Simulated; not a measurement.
Substrate model: Si(100) surface of dimers buckled in the p(2x2) pattern, one row of 4 dimers, 5 layers, bottom layer H-capped and fixed; cell 7.7 x 15.3 Å; F adsorbed with H on the dimer's other atom; 24 atoms held; the lower dihydride is canted and the layers over it are shifted sideways by a few tenths of an Å, alike in all states. The numbers are results of PBE-D3(BJ) (plane waves to 420 eV, PAW), not measurements. k mesh 2 x 1 x 1. The slab states were run without spin polarisation. A thicker slab, a larger cell or a denser mesh can move such energies by a tenth of an eV or more. Energies are static: no zero-point or thermal part. Relaxed states are local minima reached from one prepared geometry each.

End state of this step: two adsorbed atoms pair up and leave as HF (intradimer). Atoms near the product:

```csv
atom,x (Å),y (Å),z (Å)
Si(28),1.565,8.325,7.876
Si(30),3.853,8.319,7.207
F(56),4.140,8.228,9.703
H(57),3.177,8.252,9.614
```

Q: What energy does it take to move HF into the gas, one a cell, with the surface relaxed behind it, and what are its closest contacts before it leaves?

A: 0.33 eV. Its closest contact to the surface is H(57) to Si(28) at 2.37 Å. HF is held as a whole molecule, with its H towards the dimer's raised atom and its F above the lowered one. The H contact is much shorter than a van der Waals contact, so it is like a weak hydrogen bond to the electron-rich raised atom.
